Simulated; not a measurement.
**Worked example: self-consistent single point of a (001) slab of TiC (cut from a parent of space group no. 225; 8 atoms in the cell)**

Level of theory: PBE, harder PAW files (source: dft) (plane waves).

The input file:

Input:
```yaml
# TiC
crystal:
  lattice:
    - [3.06279100, 0.00000000, 0.00000000]
    - [-3.06279100, 3.06279100, 0.00000000]
    - [0.00000000, 0.00000000, 20.49720000]
  atoms:
    - { symbol: C, position: [-0.00860900, 0.49598000, 0.44755000] }
    - { symbol: C, position: [0.01850600, 0.00330000, 0.34031500] }
    - { symbol: C, position: [0.02095100, 0.51426500, 0.65673600] }
    - { symbol: C, position: [-0.00479200, 0.00083100, 0.55308200] }
    - { symbol: Ti, position: [0.04524900, 0.00638400, 0.44710500] }
    - { symbol: Ti, position: [0.00186100, 0.50734600, 0.34106000] }
    - { symbol: Ti, position: [-0.05500300, -0.02817700, 0.65908100] }
    - { symbol: Ti, position: [-0.01816400, 0.50007100, 0.55508000] }
basis:
  ecutwfc: 60.3 Ry
kpoints:
  mp_grid: { grid: [8, 6, 1] }
hamiltonian:
  xc: pbe
  pseudopotentials: { kind: paw, source: dft }
efield:
  axis: 3
  dipole_correction: true
scf:
  occupations: { method: methfessel_paxton, width: 0.0147 Ry }
output:
  forces: true
  eigenvalues: true
```

The program printed (abridged):

```
WARN dft: RAYON_NUM_THREADS=1 ignored (pool sized by the plan → 1); use --threads N
Pseudopotentials: kind: paw
Pseudopotential: C, paw, valence charge 4
Pseudopotential: Ti, paw, valence charge 12
Crystal: 8 atoms, lattice volume = 192.278 Å³
Basis set: ecut = 820.4232953165381 eV, 10223 PW (Γ), exchange–correlation on 60×90×384 points (8 copies of the dense FFT grid, shifted against one another)
Bands: 40, of which v1, the nominal top of the filled ones, is band 32 counted from 1 (31 counted from 0)
Symmetry: 1 space group operations
Space group: P1 (ITA 1), of the structure as read, at distance tolerance 5.8e-5 Å
k-points: 26 of 48 (time reversal used)
Initial density: superposition of atomic densities (neutral atoms: chi_scale 0, normalization atom)
Initial wavefunctions: pseudopotential atomic-orbital guess
Eigensolver: davidson
Functional: x = pbe(κ = 0.804, μ = 0.2195149727645171), c = pbe(β = 0.06672455060314922)
SCF iter   1: F=—  HF=-11032.104789 eV  |F-HF|=—  |Δ(HF+E_count)|=         —  Δρ=1.92e-1  dr2=1.03e2  ethr=3.10e-3  p=-0.000 e·Å  D=-1.69e-8 V/Å  ΔV_dip=0.00 eV  dr2_dipole=6.08e-2  V_vac-E_F(+/−)=9.17/9.17 eV  ⟨swp⟩=7.3  Hψ=5237  notcnv=0
all-band conjugate gradients solve this SCF's bands
efield: sawtooth ramp at fractional position 0.9497 (placed from the atoms, in the widest stretch of the axis that holds none …
preconditioner: auto → Resta (q_TF=auto, 2.271 Å⁻¹)
SCF iter   2: F=—  HF=-11011.340217 eV  |F-HF|=—  |Δ(HF+E_count)|=    2.08e1  S|Δr|=    0.00e0  Δρ=1.14e-1  dr2=3.21e1  ethr=3.10e-3  p=0.056 e·Å  D=5.30e-2 V/Å  ΔV_dip=-1.09 eV  dr2_dipole=3.04e0  V_vac-E_F(+/−)=5.80/6.88 eV  ⟨swp⟩=7.7  Hψ=3481  [...]
preconditioner: auto → LDOS
SCF iter   3: F=—  HF=-11007.339391 eV  |F-HF|=—  |Δ(HF+E_count)|=    4.00e0  S|Δr|=    0.00e0  Δρ=2.47e-2  dr2=2.13e0  ethr=3.10e-3  p=0.028 e·Å  D=2.61e-2 V/Å  ΔV_dip=-0.53 eV  dr2_dipole=3.46e-2  V_vac-E_F(+/−)=4.37/4.91 eV  ⟨swp⟩=6.4  Hψ=3176  [...]
SCF iter   4: F=—  HF=-11007.106198 eV  |F-HF|=—  |Δ(HF+E_count)|=   2.33e-1  S|Δr|=    0.00e0  Δρ=1.22e-2  dr2=1.00e0  ethr=3.10e-3  p=0.007 e·Å  D=6.14e-3 V/Å  ΔV_dip=-0.13 eV  dr2_dipole=2.96e-2  V_vac-E_F(+/−)=3.63/3.75 eV  ⟨swp⟩=5.8  Hψ=2400  [...]
SCF iter   5: F=—  HF=-11007.025988 eV  |F-HF|=—  |Δ(HF+E_count)|=   8.02e-2  S|Δr|=    0.00e0  Δρ=4.26e-3  dr2=6.26e-2  ethr=1.57e-3  p=0.023 e·Å  D=2.16e-2 V/Å  ΔV_dip=-0.44 eV  dr2_dipole=1.58e-2  V_vac-E_F(+/−)=3.79/4.23 eV  ⟨swp⟩=5.5  Hψ=1996  [...]
SCF iter   6: F=—  HF=-11007.016211 eV  |F-HF|=—  |Δ(HF+E_count)|=   9.78e-3  S|Δr|=    0.00e0  Δρ=1.46e-3  dr2=4.63e-3  ethr=9.78e-5  p=0.019 e·Å  D=1.75e-2 V/Å  ΔV_dip=-0.36 eV  dr2_dipole=4.50e-4  V_vac-E_F(+/−)=3.78/4.14 eV  ⟨swp⟩=2.2  Hψ=1727  [...]
SCF iter   7: F=—  HF=-11007.016161 eV  |F-HF|=—  |Δ(HF+E_count)|=   5.05e-5  S|Δr|=    0.00e0  Δρ=6.03e-4  dr2=1.42e-3  ethr=7.24e-6  p=0.019 e·Å  D=1.79e-2 V/Å  ΔV_dip=-0.37 eV  dr2_dipole=1.47e-4  V_vac-E_F(+/−)=3.73/4.10 eV  ⟨swp⟩=2.3  Hψ=1781  [...]
SCF iter   8: F=—  HF=-11007.016075 eV  |F-HF|=—  |Δ(HF+E_count)|=   8.52e-5  S|Δr|=    0.00e0  Δρ=2.40e-4  dr2=1.52e-4  ethr=2.21e-6  p=0.019 e·Å  D=1.75e-2 V/Å  ΔV_dip=-0.36 eV  dr2_dipole=6.59e-6  V_vac-E_F(+/−)=3.73/4.09 eV  ⟨swp⟩=2.0  Hψ=1292  [...]
SCF iter   9: F=—  HF=-11007.016065 eV  |F-HF|=—  |Δ(HF+E_count)|=   1.03e-5  S|Δr|=    0.00e0  Δρ=9.80e-5  dr2=2.38e-5  ethr=2.38e-7  p=0.019 e·Å  D=1.75e-2 V/Å  ΔV_dip=-0.36 eV  dr2_dipole=3.95e-8  V_vac-E_F(+/−)=3.73/4.09 eV  ⟨swp⟩=3.0  Hψ=1547  [...]
SCF iter  10: F=—  HF=-11007.016202 eV  |F-HF|=—  |Δ(HF+E_count)|=   1.37e-4  S|Δr|=    0.00e0  Δρ=3.37e-5  dr2=3.11e-6  ethr=3.72e-8  p=0.019 e·Å  D=1.75e-2 V/Å  ΔV_dip=-0.36 eV  dr2_dipole=9.25e-9  V_vac-E_F(+/−)=3.73/4.09 eV  ⟨swp⟩=2.3  Hψ=1461  [...]
SCF iter  11: F=—  HF=-11007.016202 eV  |F-HF|=—  |Δ(HF+E_count)|=   6.96e-8  S|Δr|=    0.00e0  Δρ=1.41e-5  dr2=3.73e-7  ethr=4.86e-9  p=0.019 e·Å  D=1.75e-2 V/Å  ΔV_dip=-0.36 eV  dr2_dipole=1.49e-8  V_vac-E_F(+/−)=3.73/4.09 eV  ⟨swp⟩=2.5  Hψ=1529  [...]
SCF iter  12: F=-11007.016202 eV  HF=-11007.016202 eV  |F-HF|=7.88e-9  |Δ(HF+E_count)|=   1.15e-7  S|Δr|=    0.00e0  Δρ=4.74e-6  dr2=3.84e-8  ethr=1.56e-10  p=0.019 e·Å  D=1.75e-2 V/Å  ΔV_dip=-0.36 eV  dr2_dipole=5.02e-9  V_vac-E_F(+/−)=3.73/4.09 eV [...]
SCF 1 converged in 12 iterations: F = -11007.016202 eV  dr2 = 3.84e-8
SCF converged after 12 iterations
Stability not checked (fill_not_monotonic)
Free energy (F): -11007.016202 eV
Harris-Foulkes:  -11007.016202 eV  (|F-HF|=7.88e-9)
Internal energy: -11007.017922 eV  (E = F + TS)
E sigma→0 (E₀):  -11007.016632 eV
Entropy (-TS):   0.001720 eV (0.215 meV/atom)
Fermi energy:    3.945280 eV
Step filling:    the computed levels leave a gap of 0.0288 eV = 0.1 smearing widths
Dipole field:    D = 0.017587 V/Å  (p = 0.018687 e·Å, saw-weighted, corrected)
Work function:   Φ+ = 3.7318 eV   Φ− = 4.0923 eV
Levels:          The Fermi level and band energies are counted from a zero that moves with the ramp; work functions are not
--- Per-component energies (eV) ---
  E_band       = -1123.608249
  E_kinetic    = 2361.359742
  E_local      = -51379.123598  (includes V_loc(G=0)·N_el)
  E_nonlocal   = 1313.174491
  E_hartree    = 24059.489188
  E_xc         = -906.036755
  E_vxc        = -1157.808043  (∫ρ·V_xc dr)
  E_paw        = -4313.938716  (= ΣΔE_a)
  E_vpaw       = -380.177346  (= ΣTr[D̂ρ^β])
  E_aug_tail   = -0.000010  (compensation charges beyond the density's cutoff)
  E_efield     = 0.000164  (sawtooth field / dipole correction)
  E_vefield    = -0.013359  (∫n·V_field dr)
  E_ewald      = 17858.057571
  E_smearing   = 0.001720  (= −TS)
  E_closure    = -0.000000  (closes the sum)
  Σ components = -11007.016202   (vs F -11007.016202, Δ=0.00e0)
--- Forces (eV/Å), atoms counted from 1 ---
  atom   1  C      0.81317573     0.35636657    -0.52939981
  atom   2  C     -0.27844284     0.07183091    -0.70046869
  atom   3  C     -0.75430434    -0.77185110     1.57130090
  atom   4  C     -0.08902833    -0.16462899     0.72037827
  atom   5  Ti    -1.57916613    -0.30464702     0.16848514
  atom   6  Ti     0.55493055    -0.14607604     1.32862294
  atom   7  Ti     0.79130040     1.03913912    -1.59244089
  atom   8  Ti     0.54151860    -0.08016339    -0.96661878
  max |Σ_I F_I| component: 1.41e-4 eV/Å
--- Band table (eV; the first three rows and the last of 26) ---
  k-point 0: bands = ["-52.7746", "-52.6131", "-52.5531", "-52.5056", "-29.2478", "-29.1230", "-28.9203", "-28.8687", "-28.8611", "-28.7355", "-28.7336", "-28.7260", "-28.6729", "-28.6690", "-28.6238", "-28.6126", "-8.0083", "-7.0870", "-6.2480", [...]
  k-point 1: bands = ["-52.7678", "-52.6054", "-52.5458", "-52.5032", "-29.2388", "-29.1142", "-28.9806", "-28.8922", "-28.8524", "-28.8015", "-28.7578", "-28.7176", "-28.6987", "-28.6713", "-28.6563", "-28.6194", "-7.6066", "-6.7043", "-5.9090", [...]
  k-point 2: bands = ["-52.7543", "-52.5899", "-52.5294", "-52.5000", "-29.2320", "-29.1111", "-29.0990", "-28.9710", "-28.8983", "-28.8529", "-28.8288", "-28.7557", "-28.6994", "-28.6842", "-28.6545", "-28.6184", "-6.5529", "-5.7215", "-5.1902", [...]
  k-point 25: bands = ["-52.7473", "-52.5827", "-52.5217", "-52.4979", "-29.2377", "-29.1664", "-29.1161", "-29.0115", "-28.9263", "-28.9165", "-28.8190", "-28.7634", "-28.7127", "-28.6721", "-28.6430", "-28.6131", "-5.4114", "-5.3784", "-4.8170", [...]
```

The run converged in 12 iterations.

The starting cell comes from a database of computed structures (which also holds hypothetical and non-ambient phases and stackings), without a prior relaxation at this level. The slab is cut from that crystal, and its faces are unrelaxed. Its atoms were displaced at random. Spin polarisation is off. Forces in this geometry exceed 1 eV/Å.

Cost on one core of a shared machine: roughly 30 s.
